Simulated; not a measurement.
Some atoms of an NVE trajectory of TiC (rock salt; ideal stoichiometry), cell Ti32C32, with the crystal as the starting point [in the run: it stayed crystalline; mean temperature 2229 K (target 2120 K); density 4.58 g/cm³, volume +7 % from the start crystal's; run at a single k-point]; time step 1.0 fs, velocity Verlet. All values below come from PBE (plane waves, PAW). On the run's last frame a denser k-mesh moved the forces by 0.112 eV/Å rms, the static pressure by -0.22 GPa and the free energy by -8 meV/atom, which is about how far such values are converged.

```csv
atom,mass (u),x y z (Å),v (Å/fs),F (eV/Å)
Ti14,47.867,-0.39267 2.48585 6.90199,0.005909 0.002120 -0.004113,-0.0922 -2.0261 -0.2017
C20,12.011,-0.32978 6.85018 0.08773,-0.001551 -0.010782 0.004312,-0.1218 -0.4144 2.6186
Ti30,47.867,-0.04109 6.79541 6.89037,0.005115 0.002729 0.004628,-2.8768 -0.3688 -0.0868
C34,12.011,6.45740 2.27759 2.54556,0.025140 0.010671 -0.014866,-0.7411 0.1054 -1.4738
Ti37,47.867,4.09102 0.14791 0.24570,0.001813 -0.004387 -0.010758,0.3568 0.8358 -0.2437
Ti39,47.867,6.46432 0.09914 2.34193,-0.005742 -0.006722 0.002022,-1.7067 1.5978 1.5933
C52,12.011,3.92807 6.66833 -0.04878,0.002417 -0.006681 -0.004486,1.5127 1.1066 3.9841
Ti54,47.867,4.23282 6.92174 2.48263,-0.008687 -0.005398 -0.002290,-0.3739 -1.0068 0.6528
```

**Question.** Give their positions one step later.

**Answer.** x' = x + vΔt + FΔt²/(2m), with 1 eV/(Å·u) = 0.0096485 Å/fs².
```tsv
atom	x' y' z' (Å)
Ti14	-0.38677 2.48777 6.89786
C20	-0.33138 6.83923 0.09310
Ti30	-0.03626 6.79811 6.89499
C34	6.48224 2.28830 2.53011
Ti37	4.09287 0.14361 0.23492
Ti39	6.45840 0.09257 2.34411
C52	3.93109 6.66210 -0.05166
Ti54	4.22410 6.91624 2.48041
```
